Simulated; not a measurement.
Mn interstitial in silicon (started in the void with 6 Si nearest, relaxed into the one with 4 Si nearest; 64-site cell, 2×2×2 shifted sampling). All values below come from PBE, PAW (plane waves to 420 eV). Total energies of the localised charge states, counted from that of charge +1, and their image corrections (point charge with alignment); the host's valence-band maximum lies at 6.005 eV on the cells' energy zero and its gap is 0.61 eV.

```tsv
charge	moment (μB)	E − E(first) (eV)	correction (eV)
+1	4.0	0.000	0.319
0	3.0	6.576	0.000
```

**Question.** Derive the (+1/0) transition level above the valence-band maximum.

**Answer.** A level is the Fermi energy at which two charges have equal formation energy: ε(q/q′) = [E(q′) + corr(q′) − E(q) − corr(q)] / (q − q′) − E_VBM.
ε(+1/0) = [(6.576 + 0.000) − (0.000 + 0.319)] / 1 − 6.005 = 0.25 eV
Thermodynamic levels at least 0.1 eV inside the gap: (+1/0) at 0.25 eV. They hold to tenths of an eV in this cell. Charges +2, +1, 0 and −1 were compared. Charge +2 has its level within 0.1 eV of a band edge or past it. Charge −1 has its level within 0.1 eV of a band edge or past it. The geometries come from one start.
